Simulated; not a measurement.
# NbP (space group I4_1md, No. 109)

Space group I4₁md (No. 109); a = b = 3.347 Å, c = 11.427 Å, α = β = γ = 90.00°

```json
[
 {"atom": "Nb", "site": "4a", "symmetry": "2mm.", "x": "0.0000", "y": "0.0000", "z": "0.7493"},
 {"atom": "P", "site": "4a", "symmetry": "2mm.", "x": "0.0000", "y": "0.0000", "z": "0.1667"}
]
```
(The calculation used a cell of 4 atoms; values per cell refer to that cell.)

All numbers come from Kohn–Sham DFT with the PBE functional, run with PAW and 420 eV plane waves, without spin-orbit coupling, earlier PAW set. Γ-centred 19×19×19 mesh, Fermi–Dirac width 0.05 eV.

```yaml
volume_per_atom: 16.00 Å³
density: 6.43 g/cm³
band_gap: zero
total_energy: -2655.033 eV/atom (σ→0; compares only within this code and set-up)
```

Stability against distortions was not tested. All final runs are without spin polarisation. The zero gap agrees with the known nature of NbP, a Weyl semimetal; the Weyl points themselves need spin-orbit coupling, which was left out here.
